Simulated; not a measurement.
## CsPbBr₃ (non-perovskite polymorph with edge-sharing Pb–Br octahedra, NH₄CdCl₃ type, not the perovskite that is also Pnma; No. 62, 20 atoms in the cell; start mp-567681)

Calculation: PBEsol (plane waves, PAW).

Run with plane-wave cutoff 520 eV, 4×8×2 k mesh (along the axes of the cell as run), Fermi–Dirac smearing 0.01 eV, scalar-relativistic PAW data made under PBE.

Cell (relaxed at this level):

```
CELL_PARAMETERS angstrom
      9.69287     0.00000     0.00000
      0.00000     4.54300     0.00000
      0.00000     0.00000    16.66787
ATOMIC_POSITIONS crystal
  Cs 0.91422 0.25000 0.67240
  Cs 0.08578 0.75000 0.32760
  Cs 0.58578 0.75000 0.17240
  Cs 0.41422 0.25000 0.82760
  Pb 0.83598 0.75000 0.93865
  Pb 0.16402 0.25000 0.06135
  Pb 0.66402 0.25000 0.43865
  Pb 0.33598 0.75000 0.56135
  Br 0.52956 0.25000 0.61240
  Br 0.47044 0.75000 0.38760
  Br 0.97044 0.75000 0.11240
  Br 0.02956 0.25000 0.88760
  Br 0.19821 0.75000 0.71289
  Br 0.80179 0.25000 0.28711
  Br 0.30179 0.25000 0.21289
  Br 0.69821 0.75000 0.78711
  Br 0.66140 0.25000 0.00112
  Br 0.33860 0.75000 0.99888
  Br 0.83860 0.75000 0.50112
  Br 0.16140 0.25000 0.49888
```

```json
{
  "band_gap": "2.77 eV (on the SCF k mesh)",
  "Γ–Γ gap": "3.06 eV"
}
```

Note: the relaxation could not lower the start's symmetry, so the cell can be a saddle point above a distorted one.

Spin–orbit coupling is not included; with these elements it can move the gap by several tenths of an eV or more.

The computed numbers hold no vibrational or temperature effects.

It cost around 20 core-minutes (rough) of CPU time.

A start named mp-… is a Materials Project structure, which need not be a measured phase.

The program is a code for electronic structure.
